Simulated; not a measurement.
```
CELL_PARAMETERS angstrom
      0.00000     5.43416     5.54183
      5.48762     0.00000     5.54183
      5.48762     5.43416     0.00000
ATOMIC_POSITIONS crystal
  Ga 0.99601 0.00399 0.99601
  Ga 0.00399 0.99601 0.50399
  Si 0.00066 0.49934 0.00066
  Si 0.99934 0.50066 0.49934
  Si 0.49934 0.00066 0.99934
  Si 0.50066 0.99934 0.50066
  Ga 0.50399 0.49601 0.00399
  Ga 0.49601 0.50399 0.49601
  P  0.12918 0.12918 0.12082
  Si 0.12812 0.12812 0.62188
  P  0.12082 0.62082 0.12918
  Si 0.12188 0.62188 0.62812
  Si 0.62188 0.12188 0.12812
  P  0.62082 0.12082 0.62918
  Si 0.62812 0.62812 0.12188
  P  0.62918 0.62918 0.62082
```

The mixing enthalpy is taken against the end members in the zinc blende type, relaxed in the same cell and mesh.

Levels used, each named beside its values: PBE (plane waves to 420 eV, PAW); HSE06 (plane waves to 420 eV, PAW). Geometries and values that name no level are of the first. No spin–orbit coupling; PBE gaps are too small against experiment. Its k-point mesh 4×4×4, Fermi–Dirac width 0.01 eV. HSE06 ran on meshes of its own (3×3×3); its edges and gaps are taken over the mesh and over extra points off it, mostly where PBE has its edges.

### Question
Give the composition and order of this alloy cell, and its volume, bond lengths, mixing enthalpy and gap.

### Answer
A 16-atom cell of (Ga,Si)(P,Si) started in the zinc blende structure, site fractions Ga 0.500, Si 0.500, P 0.500, Si 0.500, short-range order -0.33 among the nearest mixed sites (0 is random, a negative value favours unlike neighbours), space group P222_1 at the end, an ordered arrangement that its symmetry holds.
- volume per atom: 20.66 Å³
- Ga–P bonds (within 1.22 times the sum of covalent radii): 2.428 Å on average, from 2.428 to 2.428 (8)
- Ga–Si bonds (within 1.22 times the sum of covalent radii): 2.372 Å on average, from 2.372 to 2.372 (8)
- Si–Si bonds (within 1.22 times the sum of covalent radii): 2.361 Å on average, from 2.361 to 2.361 (8)
- P–Si bonds (within 1.22 times the sum of covalent radii): 2.346 Å on average, from 2.346 to 2.346 (8)
- mixing enthalpy per site of the first mixed sublattice: 226 meV
- departure of the mean lattice parameter from Vegard's line: under 0.15 %, inside the noise of the relaxations
- PBE gap over the mesh and listed points off it: 0.29 eV
- HSE06 gap (3×3×3 mesh): 0.88 eV
